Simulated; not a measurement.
## NH3 on the 1x1 (100) surface of rock-salt TiN (cut with top plane N + Ti), one in a 2x2 cell, started at the site 'top Ti'

Host crystal: rock-salt TiN, a metal or without a clear band gap (PBE).

These are PBE (plane waves to 420 eV, PAW) values and carry that method's errors.

Model: 36-atom slab, 6.5 Å thick at the start under the adsorbate (thin: gaps and levels are the slab's own), 5x5x1 mesh, Fermi-Dirac 0.1 eV, dipole correction, 16 atoms held, the rest relaxed; start symmetry kept, larger cells not searched; no spin, no spin-orbit, no U, no dispersion correction. At the end it is bonded to Ti. In PBE it is, or lies within 0.03 eV of, the lowest of the starts that converged.

```yaml
adsorption energy against NH3(g): -0.54 eV
work_function_of_the_top_face: 1.71 eV
change_of_the_work_function: -1.11 eV
change_of_the_step_from_the_bottom_to_the_top_vacuum_level_against_the_clean_slab: -1.13 eV
energy_released_by_relaxation: 0.26 eV
height of the binding atom over the mean of the host atoms within 0.3 Å of the top one: 2.316 Å
nearest_host_atoms_of_the_binding_atom: Ti at 2.32 Å, N at 3.08 Å, N at 3.08 Å
largest_move_of_a_host_atom: 0.09 Å
cost: roughly 13 core-minutes
```

A negative adsorption energy means that the adsorbate is more stable on the surface than in its reference.
